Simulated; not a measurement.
Start from TiS2 in the CdI2 type structure (space group P-3m1, No. 164; layered, stacked along the Cartesian z axis).

TiS$_{2}$ is modelled in the trigonal space group P-3m1 (No. 164), the CdI2 type structure, Pearson symbol hP3. Lattice parameters: a = 3.298 Å, b = 3.298 Å, c = 5.340 Å, α = 90.00°, β = 90.00°, γ = 120.00°. Ti on 1a is coordinated by 6 S at 2.384 Å (octahedral). S on 2d has 3 Ti at 2.384 Å (trigonal pyramidal). (Neighbours: up to the widest gap in distance over summed covalent radii, below 1.35, at either atom; cation-cation and far metal-metal contacts left out.)

Method: Kohn–Sham DFT with the PBEsol-D3(BJ) functional, run with PAW and 420 eV plane waves, no spin-orbit coupling.

Before the change:

| Property | Value |
|---|---|
| Volume per atom | 16.77 Å³ |
| c/a ratio | 1.619 |

Perturbation: cell and atoms relaxed at a pressure of 4.5 GPa.

Q: What does the calculation give for the volume per atom after the change?

A: The volume per atom decreases by 1.05 Å³ to 15.72 Å³.

Q: What happens to the c/a ratio?

A: The c/a ratio falls by 0.017 (1.619 → 1.602).

Load acts through the strain it causes; cell and atoms are relaxed under it. No phonon test of stability was made. The final runs are not spin-polarised.
